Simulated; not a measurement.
We consider PbI2 (P3m1, No. 156, 30 atoms in the cell; start mp-580202), described by r²SCAN+rVV10 (PAW).

Numerical settings: plane-wave cutoff 560 eV, 6×6×1 k mesh (along the axes of the cell as run), Fermi–Dirac smearing 0.01 eV, scalar-relativistic PAW data made under PBE.

Cell (relaxed at this level):

Space group P3m1 (No. 156); a = b = 4.5608 Å, c = 70.5374 Å, α = β = 90.00°, γ = 120.00°

```
atom  site  symmetry       x       y       z
----  ----  --------  ------  ------  ------
Pb      1a       3m.  0.0000  0.0000  0.8267
Pb      1b       3m.  0.3333  0.6667  0.3267
Pb      1b       3m.  0.3333  0.6667  0.5266
Pb      1b       3m.  0.3333  0.6667  0.1267
Pb      1a       3m.  0.0000  0.0000  0.9266
Pb      1b       3m.  0.3333  0.6667  0.4267
Pb      1b       3m.  0.3333  0.6667  0.7265
Pb      1b       3m.  0.3333  0.6667  0.2267
Pb      1b       3m.  0.3333  0.6667  0.0268
Pb      1b       3m.  0.3333  0.6667  0.6266
I       1a       3m.  0.0000  0.0000  0.1001
I       1b       3m.  0.3333  0.6667  0.9000
I       1a       3m.  0.0000  0.0000  0.5999
I       1c       3m.  0.6667  0.3333  0.8534
I       1a       3m.  0.0000  0.0000  0.3000
I       1a       3m.  0.0000  0.0000  0.2000
I       1a       3m.  0.0000  0.0000  0.4000
I       1c       3m.  0.6667  0.3333  0.1534
I       1c       3m.  0.6667  0.3333  0.3533
I       1b       3m.  0.3333  0.6667  0.8000
I       1a       3m.  0.0000  0.0000  0.0001
I       1c       3m.  0.6667  0.3333  0.5533
I       1c       3m.  0.6667  0.3333  0.0535
I       1c       3m.  0.6667  0.3333  0.6533
I       1c       3m.  0.6667  0.3333  0.7532
I       1c       3m.  0.6667  0.3333  0.9533
I       1c       3m.  0.6667  0.3333  0.2534
I       1a       3m.  0.0000  0.0000  0.5000
I       1a       3m.  0.0000  0.0000  0.6999
I       1c       3m.  0.6667  0.3333  0.4533
```

Q: What does this level give for the band gap?

A: 
* **band gap**: 2.58 eV (on the SCF k mesh)

Note: the relaxation could not lower the start's symmetry, so the cell can be a saddle point above a distorted one.

Spin–orbit coupling is not included; with these elements it can move the gap by several tenths of an eV or more.

Static lattice: no zero-point or thermal effects.

A start named mp-… is a Materials Project structure, which need not be a measured phase.

The program is an electronic-structure code.
